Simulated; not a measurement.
## Al4C3 under a change: tensor shear ε_xz = −2.20 %

Start from Al4C3 (space group R-3m, No. 166; a = 3.3381 Å, c = 24.9799 Å (hexagonal axes)). Axes: x lies along a and z along c of the hexagonal cell.

It is then changed as follows: a pure shear with ε_xz = ε_zx = -0.0220, atoms relaxed at fixed cell.

Computed with plane-wave PAW DFT at the PBEsol level (unnamed code 420 eV), without spin-orbit coupling. k-mesh 11×11×11 (Γ-centred); smearing 0.05 eV (Fermi–Dirac).

The volume per atom is nearly the same (11.48 Å³ against 11.47 Å³) and the space group changes from R-3m (No. 166) to P-1 (No. 2). The shortest interatomic distance hardly moves (1.919 Å against 1.920 Å) and the energy goes up by 7.3 meV/atom. The pressure (mean of the normal stresses, compression positive) goes from zero to 0.08 GPa and the band gap falls by 0.10 eV to 1.15 eV. The gap character is indirect, Γ → Y and the smallest direct gap decreases by 0.06 eV to 1.87 eV. The valence-band top at Γ (three highest levels, from the VBM) becomes 0.00, -0.06, -0.44 eV (base: 0.00, 0.00, -0.36 eV) and the valley order (the lowest conduction-band minima on the path, energy above the VBM, named in the base's zone) goes from L (1/2, 0, 0) 1.25 eV; F (1/2, 0, 1/2) 1.36 eV; S₀ (0.338, -0.338, 0) 2.20 eV; S₀ (-0.338, 0, 0.338) 2.20 eV to L (0, 1/2, 0) 1.15 eV; L (0, 0, 1/2) 1.22 eV; F (1/2, 0, 1/2) 1.24 eV; L (1/2, 0, 0) 1.27 eV. The largest internal atomic displacement is 0.033 Å and the stress (xx, yy, zz, yz, xz, xy; compression positive) is (-0.08, 0.08, 0.24, 0.07, 4.61, -0.51) GPa.

Final structure:

```xyz
7
Lattice="1.4859 0.9636 8.2899 -1.8523 0.9636 8.3634 -0.1832 -1.9273 8.3266" Properties=species:S:1:pos:R:3 pbc="T T T"
Al    -0.4553     0.0005    21.7325
Al    -0.0943    -0.0005     3.2474
Al    -0.3829     0.0020    17.6497
Al    -0.1667    -0.0020     7.3303
C     -0.4638     0.0005    19.5682
C     -0.0858    -0.0005     5.4118
C      0.0000     0.0000     0.0000
```

The cells carry an imposed strain or load. No phonon test of stability was made. k-point labels follow each cell's own Brillouin zone.
